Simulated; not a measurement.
**Response to strain in WSi2**

The parent structure is WSi$_{2}$ (space group I4/mmm, No. 139; relaxed with 0.1 eV smearing).

```xyz
3
Lattice="-1.6145 1.6145 3.9349 1.6145 -1.6145 3.9349 1.6145 1.6145 -3.9349" Properties=species:S:1:pos:R:3 pbc="T T T"
Si     0.0000     0.0000     5.2372
Si     0.0000     0.0000     2.6326
W      0.0000     0.0000     0.0000
```

Cartesian axes are those of the cell as printed.

Strains are applied to the cell and any free atomic positions relax.

Computed with PBE, no spin-orbit coupling.

Notes on the quantities. energy relative to the base: free energy F.

```tsv
uniaxial strain ε_xx (%)	energy relative to the base (meV/atom)
-2.5	11.6
-2	7.3
-1.5	4.1
-1	?
-0.5	0.4
0	0.0
```

Q: Fit ΔE = Aε² + Bε³ (ε in %) to the rows shown and predict the withheld row.

A: Least squares on the printed values gives A = 1.74 and B = -0.047 meV/atom (largest residual 0.0 meV/atom); this predicts 1.8 meV/atom, and the run gives 1.8 meV/atom, in agreement.

No phonon test of stability was made. All final runs are without spin polarisation.
